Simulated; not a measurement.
Consider TaC in the rock salt structure (space group Fm-3m, No. 225; relaxed with 0.1 eV smearing).

```yaml
crystal:
  lattice:
    - [0.00000, 2.23141, 2.23141]
    - [2.23141, 0.00000, 2.23141]
    - [2.23141, 2.23141, 0.00000]
  atoms:
    - { symbol: C, position: [0.00000, 0.00000, 0.00000] }
    - { symbol: Ta, position: [0.50000, 0.50000, 0.50000] }
```

Cartesian axes are those of the cell as printed.

Method: r2SCAN (PAW; 500 eV plane waves; no spin-orbit coupling), earlier PAW set.

The change: a pure shear with ε_xy = ε_yx = -0.0213; the atoms relax in the strained cell.

Task: How does this affect the stress?

Result: The stress (xx, yy, zz, yz, xz, xy; compression positive) is (0.4, 0.4, -0.1, 0.0, 0.0, 8.2) GPa.

Task: Estimate the effect on the energy relative to the base.

Result: The energy rises by 12 meV/atom.

Whether these cells are dynamically stable was not tested. The final runs are not spin-polarised. An odd electron count without spin: TaC.
